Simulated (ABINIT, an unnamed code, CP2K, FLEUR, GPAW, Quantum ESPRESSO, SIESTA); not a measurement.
Code comparison for SiSe2 (Ibam, 6 atoms in the cell)

Self-consistent single point.

```
SiSe2
1.0
   -3.35598     4.74878     2.95081
    3.35598    -4.74878     2.95081
    3.35598     4.74878    -2.95081
Si Se
2 4
Cartesian
  0.00000   0.00000   4.42622
  0.00000   0.00000   1.47541
  1.27037  -1.20011   2.95081
  2.08561   5.94889   0.00000
  1.27037   1.20011   0.00000
  2.08561   3.54867   2.95081
```

All programs got the same cell, k-point mesh and kind of occupations (some realise fixed ones as a very narrow smearing) (in the unnamed code's words: kpoints.mp_grid.grid = 3 3 3; scf.occupations.method = fixed); potentials, basis and cutoffs are each program's usual ones.

```csv
code,model,pressure (GPa),largest force (eV/Å),gap on the mesh (eV),k-points,cutoff
CP2K,"PBE, GPW, DZVP-MOLOPT-SR-GTH basis, GTH-PBE potentials (GTH_POTENTIALS)",1.56,0.306,2.156,14,grid 400 Ry
GPAW,"PBE, GPAW PAW datasets PBE (gpaw-data 1.0.1)",1.52,0.325,2.240,8,600 eV
SIESTA,"GGA PBE, numerical atomic orbitals DZP, PseudoDojo PBE standard norm-conserving potentials (rewritten from UPF to PSML)",2.91,0.913,2.411,14,grid 400 Ry
FLEUR,"PBE, all-electron FLAPW (FLEUR), scalar-relativistic valence",–,0.540,2.304,8,Kmax 4.1 1/bohr
ABINIT,"PBE, norm-conserving pseudopotentials (PseudoDojo nc-sr-05 PBE standard)",1.36,0.277,2.230,8,43 Ha
Quantum ESPRESSO,"PBE, GBRV 1.5 ultrasoft (PBE) pseudopotentials",1.32,0.273,2.242,8,40 Ry
unnamed code,"PBE, default PAW files",1.27,0.252,2.241,8,default
```

A dash marks a value that a program does not give, or that is left out as unsure.

Gaps are read on the mesh. Another mesh or the band path gives a smaller gap, so these values are not converged in the mesh.

The spread over the programs that give each value: pressure within 1.64 GPa; largest force within 0.661 eV/Å; gap on the mesh within 0.255 eV.

The starting cell comes from a database of computed structures (which also holds hypothetical and non-ambient phases and stackings), without a prior relaxation at this level. Its lattice was rescaled by a random factor within 2.5 % of one. On the unnamed code's run: Another mesh or the band path of this cell gives a smaller gap, so this value is not converged in the mesh.

### Question
Why do the programs differ, and what cannot be compared?

### Answer
Differences of this kind can come from the potentials, where these differ, and from what each basis and cutoff leave unconverged. The valence holds different numbers of electrons (CP2K 32, GPAW 32, SIESTA 72, FLEUR 72, ABINIT 72, Quantum ESPRESSO 32, the unnamed code 72). The zero of total energies and Fermi levels follows the potentials and each program's conventions, so they are not compared here. CP2K and SIESTA use small atom-centred bases, whose incompleteness enters pressures, forces and empty levels differently from a plane-wave cutoff. FLEUR treats all electrons, but the usual bases taken here (sphere radii, linearisation, local orbitals, empty states) were not tested for convergence, so the values are no reference for the others. The unnamed code's pressure is given at a fixed set of plane waves, as the other plane-wave codes print theirs. The programs reduce the same mesh by symmetry to different extents, which changes the work and not the result.

Left out of this page: Elk (unsound by tests on forces, stress, charge or solver warnings).

Keys are those of the unnamed code.
